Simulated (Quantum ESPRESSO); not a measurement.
**Sensitivity of a calculation on MnAs (P6_3/mmc, 4 atoms in the cell) to its settings**

```
MnAs
1.0
    3.81006     0.00000     0.00000
   -1.90503     3.29961     0.00000
    0.00000     0.00000     5.81169
Mn As
2 2
Direct
  0.00000   0.00000   0.00000
  0.00000   0.00000   0.50000
  0.66667   0.33333   0.75000
  0.33333   0.66667   0.25000
```
Moments meant for the start (each program seeds them in its own way; μB, in the order of the atoms Mn Mn As As): 4.0 4.0 0.0 0.0.

Base run A: LDA (PZ), GBRV 1.5 ultrasoft (LDA) pseudopotentials (Quantum ESPRESSO), self-consistent single point.

Its settings: ecutwfc = 50 Ry; ecutrho = 400 Ry; occupations = smearing; smearing = fermi-dirac; degauss = 0.0099958 Ry; nspin = 2; potentials = {Mn: mn_lda_v1.5.uspp.F.UPF, As: as_lda_v1.uspp.F.UPF}; K_POINTS = automatic 6 6 3 0 0 0; conv_thr = 1e-10 Ry; mixing_beta = 0.3.

The starting cell comes from a database of computed structures (which also holds hypothetical and non-ambient phases and stackings), without a prior relaxation at this level. Its lattice was rescaled by a random factor within 2.5 % of one. The magnetic order is the one reached from the typed start; others were not searched systematically. In the base run, with a pressure of about -15 GPa the cell is away from its equilibrium volume at this level. Without a gap this mesh is coarse (it stands for a supercell whose shortest vector is 17 Å).

ΔF is the free energy per atom less that of run A. A dash stands where there is no value to compare (another energy zero or no entropy term, no result, no spin, no clean gap, or a mesh too coarse for one). Total energies depend on the potentials, the functional and any Hubbard or dispersion term, so they are compared only between runs that share all of them.

Runs:
- B: degauss: 0.0099958 Ry → 0.058799 Ry
- C: pseudopotentials: {Mn: mn_lda_v1.5.uspp.F.UPF, As: as_lda_v1.uspp.F.UPF} → {Mn: mn_pbe_v1.5.uspp.F.UPF, As: As.pbe-n-rrkjus_psl.0.2.UPF}; input_dft: default → pbesol; vdw_corr: default → grimme-d3; dftd3_version: default → 4; dftd3_threebody: default → false [PBEsol-D3(BJ)]
- D: ecutwfc: 50 Ry → 100 Ry; ecutrho: 400 Ry → default; nspin: 2 → default; pseudopotentials: {Mn: mn_lda_v1.5.uspp.F.UPF, As: as_lda_v1.uspp.F.UPF} → {Mn: Mn.upf, As: As.upf}; noncolin: default → true; lspinorb: default → true; and 2 further keys [LDA (PZ), spin-orbit coupling, on norm-conserving potentials made for PBE]
- E: K_POINTS: automatic 6 6 3 0 0 0 → automatic 6 6 3 0 0 1
- F: non-collinear run, moments along x (4 4 0 0 μB); nspin: 2 → default; noncolin: default → true; angle1(1): default → 90; angle2(1): default → 0
- G: ecutwfc: 50 Ry → 65 Ry; ecutrho: 400 Ry → 520 Ry
- H: ecutrho: 400 Ry → 100 Ry
- I: lattice scaled by 0.97; ecutwfc: 50 Ry → 30 Ry; ecutrho: 400 Ry → 240 Ry
- J: pseudopotentials: {Mn: mn_lda_v1.5.uspp.F.UPF, As: as_lda_v1.uspp.F.UPF} → {Mn: mn_pbe_v1.5.uspp.F.UPF, As: As.pbe-n-rrkjus_psl.0.2.UPF}; input_dft: default → b86bpbe [B86bPBE]

```csv
run,ΔF (meV/atom),pressure (GPa),size of the net moment (μB/atom),k-points,valence electrons
A,0.00,-15.30,1.64,14,40
B,-1050.6,-18.36,0.00,14,40
C,–,-13.43,1.71,14,40
D,–,-16.56,1.61,14,60
E,-12.8,-16.03,1.60,14,40
F,-0.39,-15.22,1.64,26,40
G,-2.3,-15.29,1.64,14,40
H,14.5,-16.48,1.63,14,40
I,8.3,-27.21,1.39,14,40
J,–,-5.44,1.72,14,40
```

Run C against A: The pressure goes from -15.30 to -13.43 GPa and the size of the net moment goes from 1.64 to 1.71 μB/atom.

Run G against A: The free energy drops by 2.3 meV/atom, the pressure moves little (-15.30 to -15.29 GPa) and the size of the net moment stays at 1.64 μB/atom.

Run F has no spin-orbit coupling, so the direction of the moments can't change the energy. Its small differences from run A are numerical, not a magnetic anisotropy.

Run B lost its moments and ended non-magnetic. Its large drop in free energy comes mostly from the entropy term of the wide smearing.

Run I changes the cell and the cutoff together. Compression alone would raise the pressure; the fall to -27.21 GPa is an artefact of the low cutoff (Pulay stress), which also raises the energy. Neither value shows the effect of compression.
